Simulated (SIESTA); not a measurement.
Short convergence ladders for Cu (Fm-3m, 1 atom in the cell)

```
CELL_PARAMETERS angstrom
      0.00000     1.81042     1.81042
      1.81042     0.00000     1.81042
      1.81042     1.81042     0.00000
ATOMIC_POSITIONS crystal
  Cu 0.00000 0.00000 0.00000
```

Base method: GGA PBE, numerical atomic orbitals DZP, PseudoDojo PBE standard norm-conserving potentials (rewritten from UPF to PSML) (SIESTA).

Base settings: XC.functional = GGA; XC.authors = PBE; potentials = PseudoDojo PBE standard; PAO.BasisSize = DZP; PAO.EnergyShift = 0.01 Ry; MeshCutoff = 350 Ry; kgrid.MonkhorstPack = 7 7 7; OccupationFunction = MP; OccupationMPOrder = 0; ElectronicTemperature = 1160.45 K.

Core times come from one kind of shared machine, to one figure; runs under 30 s give none.

**The k-point mesh at a smearing width of 0.3 eV**

In this ladder: ElectronicTemperature = 3481.36 K.

Only quantities that move along the ladder and can be compared are tabulated.

```tsv
kgrid.MonkhorstPack	free energy less the last step's (meV/atom)	pressure (GPa)	core time / last (rough)
6 6 6	59.03	-0.25	–
7 7 7	-38.16	-1.77	–
8 8 8	27.33	-0.90	–
10 10 10	10.34	-1.35	–
14 14 14	0.36	-1.44	–
17 17 17	0.69	-1.55	–
21 21 21	0.50	-1.52	0.4
25 25 25	0.25	-1.50	0.6
30 30 30	0.00	-1.51	1
```

Coarsest kgrid.MonkhorstPack that holds the free energy within 2 meV/atom of the last step, with all finer ones: 14 14 14; the step before is off by 10 meV/atom.

Coarsest kgrid.MonkhorstPack that holds the pressure within 0.5 GPa of the last step, with all finer ones: 10 10 10; the step before is off by 0.61 GPa.

**The width of Gaussian smearing**

In this ladder: kgrid.MonkhorstPack = 12 12 12.

Narrow widths need finer meshes than wide ones, so the last steps can hold mesh noise.

Only quantities that move along the ladder and can be compared are tabulated; pressure and forces are left out, as mesh noise rules them at narrow widths.

| ElectronicTemperature | free energy less the last step's (meV/atom) |
|---|---|
| 11604.5 K | -80.18 |
| 5802.26 K | -20.83 |
| 3481.36 K | -7.10 |
| 2320.9 K | -2.50 |
| 1160.45 K | 0.00 |

Widest ElectronicTemperature that holds the free energy within 5 meV/atom of the last step, with all finer ones: 2320.9 K; the step before is off by 7.1 meV/atom.

On the base run: the starting cell has typed, rounded lattice constants, without a prior relaxation at this level. Its lattice was rescaled by up to half a per cent. Spin polarisation is off. Values carry the incompleteness of an atom-centred basis. Without a gap this mesh is coarse (it stands for a supercell whose shortest vector is 18 Å).

Left out of this page: 1 run of the series outside the window shown, repeating another row's setting, or not comparable.
